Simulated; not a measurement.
**Nb on the Ta site (epsilon TaN host)**

These are PBE, PAW (plane waves to 420 eV) values and carry that method's errors. Set-up: 72-site cell; 4×4×4 Γ-centred k-points; start: the Ta(1,3-fold) site; no spin–orbit coupling; the relaxation kept the symmetry of the starting site; flagged in the runs: a host that isn't quite at rest in this cell.

Neighbours after relaxation, in Å: of the Nb atom: N 2.06, N 2.06, N 2.06, Ta 2.93, Ta 2.93.

Formation energies E_f are those of the neutral cell. Chemical conditions: N-rich (Δμ(Ta) = -1.66 eV, Δμ(Nb) = -1.25 eV, bounded by Ta3N5 (Cmcm), rock-salt NbN; only phases computed here count, gases as isolated molecules at 0 K). Reference phases: Nb: bcc Nb, Ta: bcc Ta. Hexagonal NbN, more stable at low temperature than rock-salt NbN, isn't among the phases; it would lower Δμ(Nb) and raise E_f. So a negative E_f here doesn't show that Nb enters TaN spontaneously in equilibrium with the stable nitride.

```json
[
 {"charge": "0", "moment (μB)": "not spin-polarised", "point group": "D3h", "largest move off a lattice site (Å)": "0.01", "E_f, N-rich (eV)": "-0.41"}
]
```

Point groups are those of the whole cell at tolerances of 0.03 and 0.1 Å ("near" where only the looser one holds); none is given for unsettled states.

Flagged in the runs: a host that isn't quite at rest in this cell.

All states together cost about 23 core-minutes (a rough figure).
